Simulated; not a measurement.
DFT, PBEsol, plane waves, the program's default PAW files: AlTlF4 (from the phase in space group 123, mp-5606) (F4AlTl), 6 atoms. Basis and mesh were picked for this test and aren't claimed converged.

```json
{
  "cell": "3.64, 3.64, 6.31 Å; 90, 90, 90°",
  "task": "single point",
  "k mesh": "6×6×4",
  "hamiltonian.xc": "pbesol",
  "kind_of_files": "paw",
  "scf.occupations.method": "fermi_dirac",
  "scf.occupations.width": "0.05 eV",
  "output.forces": "true",
  "binding of workers (--pin)": "off",
  "k-point pools (--kpoint-pools)": "1",
  "memory maximum (--max-ram)": "8GiB",
  "accuracy": "medium (default)",
  "basis.precision": "auto (default)",
  "basis.xc_grid": "2 (default)",
  "scf.mixing.algorithm": "auto (default)",
  "scf.mixing.preconditioner": "auto (default)",
  "scf.convergence.dr2_threshold": "1e-07 (default)",
  "scf.lower_state_search": "light (default)",
  "k-points after symmetry": "30",
  "bands_at_the_start": "28",
  "electrons": "44",
  "plane waves at Γ": "1573",
  "cutoff (eV)": "420",
  "FFT grid": "25×25×45",
  "symmetry_operations": "16"
}
```

One run each.

All on 4 threads. Base settings, kept where nothing else is said: scf.eigensolver.kind = auto (default), scf.eigensolver.mixed_precision = false (default), scf.eigensolver.cushion = auto (default), scf.eigensolver.full_accuracy = false (default), scf.algorithm = auto (default) (scf.eigensolver.max_subspace_factor, scf.eigensolver.real_solve not set). The settings tried:
- scf.eigensolver.kind = davidson, scf.eigensolver.cushion = true
- scf.eigensolver.kind = davidson
- scf.eigensolver.full_accuracy = true
- scf.eigensolver.mixed_precision = true
- the base settings
- scf.algorithm = direct_min
- scf.algorithm = density_mixing
- scf.eigensolver.real_solve = false
- scf.eigensolver.kind = davidson, scf.eigensolver.max_subspace_factor = 6
- scf.eigensolver.kind = davidson, scf.eigensolver.mixed_precision = true
- scf.eigensolver.kind = davidson, scf.eigensolver.max_subspace_factor = 2

### Question
Predict which of these converge in the fewest applications of H to a band.

### Answer
Fewest applications of H to a band, with those close behind: scf.eigensolver.real_solve = false (13945); the base settings (14183); scf.algorithm = density_mixing (14183). Most among those that reach the base run's result: scf.algorithm = direct_min (37145). All converged.

```json
[
 {"setting": "scf.eigensolver.real_solve = false", "applications of H to a band": "13945", "SCF iterations (all cycles of the run, searches included)": "7", "end": "converged"},
 {"setting": "the base settings", "applications of H to a band": "14183", "SCF iterations (all cycles of the run, searches included)": "7", "end": "converged"},
 {"setting": "scf.algorithm = density_mixing", "applications of H to a band": "14183", "SCF iterations (all cycles of the run, searches included)": "7", "end": "converged"},
 {"setting": "scf.eigensolver.kind = davidson, scf.eigensolver.max_subspace_factor = 6", "applications of H to a band": "18795", "SCF iterations (all cycles of the run, searches included)": "7", "end": "converged"},
 {"setting": "scf.eigensolver.kind = davidson, scf.eigensolver.mixed_precision = true", "applications of H to a band": "18986", "SCF iterations (all cycles of the run, searches included)": "7", "end": "converged"},
 {"setting": "scf.eigensolver.mixed_precision = true", "applications of H to a band": "18986", "SCF iterations (all cycles of the run, searches included)": "7", "end": "converged"},
 {"setting": "scf.eigensolver.kind = davidson", "applications of H to a band": "19044", "SCF iterations (all cycles of the run, searches included)": "7", "end": "converged"},
 {"setting": "scf.eigensolver.kind = davidson, scf.eigensolver.cushion = true", "applications of H to a band": "20533", "SCF iterations (all cycles of the run, searches included)": "7", "end": "converged"},
 {"setting": "scf.eigensolver.kind = davidson, scf.eigensolver.max_subspace_factor = 2", "applications of H to a band": "21023", "SCF iterations (all cycles of the run, searches included)": "7", "end": "converged"},
 {"setting": "scf.eigensolver.full_accuracy = true", "applications of H to a band": "29124", "SCF iterations (all cycles of the run, searches included)": "7", "end": "converged"},
 {"setting": "scf.algorithm = direct_min", "applications of H to a band": "37145", "SCF iterations (all cycles of the run, searches included)": "6", "end": "converged"}
]
```

An iteration's cost differs between solvers, so these counts don't give the time.

Keys are those of the program.
